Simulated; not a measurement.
# BaZrO3: biaxial strain +3.17 %, plane normal [110], relaxed out of plane

Consider BaZrO3 in the cubic perovskite structure (space group Pm-3m, No. 221; a = 4.2272 Å). Axes: x, y, z lie along the cube axes.

Perturbation: tensile biaxial strain of 3.17 % in the plane normal to [110], as in epitaxy on a mismatched substrate; the out-of-plane cell vector and the atoms relax.

Computed with PBE/PAW, no SOC. k-mesh 8×8×8 (Γ-centred); smearing 0.05 eV (Fermi–Dirac).

```json
[
 {"quantity": "volume per atom", "base": "15.11 Å³", "changed": "15.75 Å³", "shift": "+0.64 Å³"},
 {"quantity": "space group", "base": "Pm-3m (No. 221)", "changed": "Cmmm (No. 65)", "shift": "–"},
 {"quantity": "shortest interatomic distance", "base": "2.114 Å", "changed": "2.126 Å", "shift": "+0.0125 Å"},
 {"quantity": "energy relative to the base (free energy F)", "base": "0 meV/atom", "changed": "+26 meV/atom", "shift": "+26 meV/atom"},
 {"quantity": "band gap", "base": "3.18 eV", "changed": "2.81 eV", "shift": "-0.37 eV"},
 {"quantity": "gap character", "base": "–", "changed": "indirect, T → Γ", "shift": "–"},
 {"quantity": "smallest direct gap", "base": "3.40 eV", "changed": "3.01 eV", "shift": "-0.39 eV"},
 {"quantity": "out-of-plane strain", "base": "–", "changed": "-2.05 %", "shift": "–"},
 {"quantity": "ratio −ε⊥/ε∥", "base": "–", "changed": "0.65", "shift": "–"},
 {"quantity": "mean in-plane stress (compression positive)", "base": "–", "changed": "-8.3 GPa", "shift": "–"}
]
```

Final structure (turned so that z lies along the plane normal):

```
BaZrO3
1.0
    4.36122     0.00000     0.00000
    0.00000     6.16769     0.00000
    0.00000     3.08385     2.92771
Ba Zr O
1 1 3
Cartesian
  0.00000   0.00000   0.00000
  2.18061   3.08385   0.00000
  2.18061   4.62577   1.46385
  0.00000   3.08385   0.00000
  2.18061   1.54192   1.46385
```

Cost of the whole job for the changed cell (relaxation, final SCF and bands): roughly 2.4 core-minutes.

Whether these cells are dynamically stable was not tested. Labels are those of the standard path for the cell's own space group.
